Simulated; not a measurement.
# Report: diamond-structure Si (Fd-3m), biaxial stress in the (001) plane

Cell and atoms are relaxed with PBEsol to each stress (compression positive); bands and masses by PBE with spin-orbit coupling, rigid bands (plane waves, PAW). Strains are changes of length against the unloaded cell.

```cif
data_Si8
_chemical_formula_sum 'Si8'
_space_group_name_H-M_alt 'Fd-3m :1'
_space_group_IT_number 227
_space_group_name_Hall 'F 4d 2 3 -1d'
_cell_length_a 5.43366
_cell_length_b 5.43366
_cell_length_c 5.43366
_cell_angle_alpha 90.000
_cell_angle_beta 90.000
_cell_angle_gamma 90.000
loop_
_atom_site_label
_atom_site_type_symbol
_atom_site_symmetry_multiplicity
_atom_site_Wyckoff_symbol
_atom_site_fract_x
_atom_site_fract_y
_atom_site_fract_z
_atom_site_occupancy
Si1 Si 8 b 0.50000 0.50000 0.50000 1
```
(The calculation used a cell of 2 atoms; values per cell refer to that cell.)

| stress (GPa) | strain [001] (%) | strain [100] (%) | gap (eV) | mₑ* [001] | mₑ* [100] | mₕ* [001] | mₕ* [100] |
|---|---|---|---|---|---|---|---|
| -5.40 | -3.00 | 3.61 | closed | - | - | - | - |
| -1.80 | -0.88 | 1.10 | 0.386 | 0.96 | 0.21 | 0.32 | 0.34 |
| 0 | 0 | 0 | 0.559 | 0.29 | 0.29 | 0.36 | 0.36 |
| 1.80 | 0.82 | -1.03 | 0.436 | 0.21 | 0.35 | 0.34 | 0.31 |
| 3.60 | 1.59 | -2.00 | 0.316 | 0.21 | 0.34 | 0.30 | 0.28 |

[001] is the normal of the loaded plane; [010] strains as [100]. Masses are conductivity masses at 300 K in electron masses. Closed means a gap under a few hundredths of an eV.

Task: From the two loads next to zero, find the biaxial modulus and the ratio of out-of-plane to in-plane strain.

Result: Between -1.80 and 1.80 GPa the strain along [100] changes by -2.13 % and that along [001] by 1.70 %. The modulus is 3.60/0.0213 = 169 GPa and the ratio of the strains 0.80 (PBEsol, atoms relaxed). For a cubic (001) plane the ratio is 2C₁₂/C₁₁ and the modulus C₁₁ + C₁₂ − 2C₁₂²/C₁₁, which gives C₁₁ ≈ 156 GPa and C₁₂ ≈ 62 GPa.

Task: Is the response still linear at the largest tension?

Result: The modulus predicts 3.19 % at -5.40 GPa; the table has 3.61 %, so the crystal is softer there.

Task: How fast does the gap move on either side of zero load?

Result: Under tension, (0.386 − 0.559) eV over -1.80 GPa = 96 meV/GPa, or about -16 eV per unit strain; under compression, (0.436 − 0.559) eV over 1.80 GPa = -68 meV/GPa, or about 12 eV per unit strain. The two slopes part by 164 meV/GPa; gaps are resolved to about 0.01 eV, which allows 11 meV/GPa, so they differ, even in sign: the gap has a turning point near zero load. The gap closes at -5.40 GPa at this level.

Task: Take the carrier density and the relaxation time as fixed, so that ρ ∝ m*. What gauge factor (Δρ/ρ)/ε follows for current along [100] at the loads next to zero?

Result: electrons at -1.80 GPa: (0.21/0.29 − 1)/0.0110 ≈ -25; electrons at 1.80 GPa: (0.35/0.29 − 1)/-0.0103 ≈ -20; holes at 1.80 GPa: (0.31/0.36 − 1)/-0.0103 ≈ 13. These are means over a finite load; the small-strain gauge factor differs, most where the load has already emptied the upper valleys or bands. Carriers and loads whose mass moves by under 12 % aren't resolved and aren't listed. The change of shape, which adds a term of order 1 to 2, and that of the scattering between valleys or bands are left out.

Masses are those of dilute carriers in rigid bands with one relaxation time, without polarons. Third decimals of gaps are kept for the arithmetic. Every relaxation keeps the diamond-structure phase (space group I4_1/amd under this load), so a transition, a distortion that breaks the symmetry or fracture can't show. The smearing differs between some rows.
